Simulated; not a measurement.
# LaOF: carrier doping

Take LaOF (space group R-3m, No. 166; a = 4.0132 Å, c = 20.0677 Å (hexagonal axes)) as the base.

Carriers are added at fixed cell with a uniform background; the Fermi–Dirac width is that of 300 K.

Method: plane-wave PAW DFT at the PBEsol level (unnamed code 420 eV), no spin-orbit coupling, no spin polarisation (magnetic or localised states of the added carriers were not tried).

Notes on the quantities. Fermi level from band edge: Fermi level relative to the doped band's edge (positive inside the band; to 0.05 eV).

```tsv
change	Fermi level from band edge	gap between the host's bands	largest internal atomic displacement
undoped	–	4.22 eV	–
electrons 2.0×10^21 cm⁻³	+0.15 eV	4.12 eV	0.024 Å
electrons 3.0×10^21 cm⁻³	+0.20 eV	4.07 eV	0.038 Å
electrons 1.0×10^22 cm⁻³	+0.65 eV	3.59 eV	0.154 Å
holes 2.0×10^21 cm⁻³	+0.10 eV	4.40 eV	0.015 Å
holes 3.0×10^21 cm⁻³	+0.15 eV	4.50 eV	0.023 Å
holes 1.0×10^22 cm⁻³	+0.30 eV	5.12 eV	0.079 Å
```

Carriers are added with a uniform compensating background; total energy and stress of such cells depend on the potential's zero and are not compared; many-body gap narrowing is missing at this level. Whether these cells are dynamically stable was not tested.
